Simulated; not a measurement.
The reference is ZrSiO4 (space group I4_1/amd, No. 141).

```
CELL_PARAMETERS angstrom
     -3.30815     3.30815     2.98834
      3.30815    -3.30815     2.98834
      3.30815     3.30815    -2.98834
ATOMIC_POSITIONS crystal
  O  0.13461 0.31897 0.81564
  O  0.61539 0.93103 0.68436
  O  0.24667 0.93103 0.31564
  O  0.50333 0.31897 0.18436
  O  0.68103 0.86539 0.18436
  O  0.06897 0.75333 0.68436
  O  0.06897 0.38461 0.31564
  O  0.68103 0.49667 0.81564
  Si 0.50000 0.50000 0.00000
  Si 0.25000 0.75000 0.50000
  Zr 0.75000 0.25000 0.50000
  Zr 0.00000 0.00000 0.00000
```

Cartesian axes are those of the cell as printed.

Method: PBEsol (PAW; 420 eV plane waves; no spin-orbit coupling).

Modification: tensile biaxial strain of 0.89 % in the plane normal to [001], as in epitaxy on a mismatched substrate; the out-of-plane cell vector and the atoms relax.

### Question
What happens to the energy relative to the base, in-plane stress and out-of-plane strain?

### Answer
The energy grows by 2.0 meV/atom; the mean in-plane stress (compression positive) is -3.2 GPa; the out-of-plane strain amounts to -0.55 %.

No phonon test of stability was made.
